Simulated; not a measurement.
InSb, response to strain and stress

Take InSb in the rock salt structure (space group Fm-3m, No. 225; a = 6.088 Å) as the base. Axes: x, y, z lie along the cube axes.

Atoms relax in every strained cell; under biaxial strain the out-of-plane vector relaxes, under stress the whole cell.

Calculations: plane-wave PAW DFT at the r2SCAN level (unnamed code 500 eV), no SOC.

Notes on the quantities. energy relative to the base: free energy F.

| case | energy relative to the base | pressure | shortest interatomic distance | space group |
|---|---|---|---|---|
| base | 0 meV/atom | 0.0 GPa | 3.044 Å | Fm-3m (No. 225) |
| biaxial strain −4.25 %, plane normal [001] | +50 meV/atom | 4.7 GPa | 2.915 Å | I4/mmm (No. 139) |
| biaxial strain −0.27 %, plane normal [001] | +0.2 meV/atom | 0.3 GPa | 3.036 Å | I4/mmm (No. 139) |
| biaxial strain −2.26 %, plane normal [110] | +6.6 meV/atom | 1.2 GPa | 2.975 Å | Immm (No. 71) |
| isotropic strain −1.11 % | +5.6 meV/atom | 2.0 GPa | 3.010 Å | Fm-3m (No. 225) |
| isotropic strain +4.96 % | +88 meV/atom | -5.5 GPa | 3.195 Å | Fm-3m (No. 225) |
| uniaxial strain ε_yy = −2.91 % | [?] | [?] | [?] | [?] |
| uniaxial strain ε_yy = +0.20 % | 0.0 meV/atom | -0.1 GPa | 3.044 Å | I4/mmm (No. 139) |
| uniaxial strain ε_yy = +1.34 % | +1.8 meV/atom | -0.7 GPa | 3.044 Å | I4/mmm (No. 139) |
| tensor shear ε_xy = −0.80 % | +0.2 meV/atom | 0.0 GPa | 3.044 Å | Immm (No. 71) |

Some entries are withheld; estimate them.


- uniaxial strain ε_yy = −2.91 %, energy relative to the base: +10 meV/atom
- uniaxial strain ε_yy = −2.91 %, pressure: 1.9 GPa
- uniaxial strain ε_yy = −2.91 %, shortest interatomic distance: 2.955 Å
- uniaxial strain ε_yy = −2.91 %, space group: I4/mmm (No. 139)

No symmetry-breaking start was tried, so stability is untested. This is not the ambient-pressure structure of InSb, which is zinc blende; the rock salt cell at zero pressure is hypothetical.
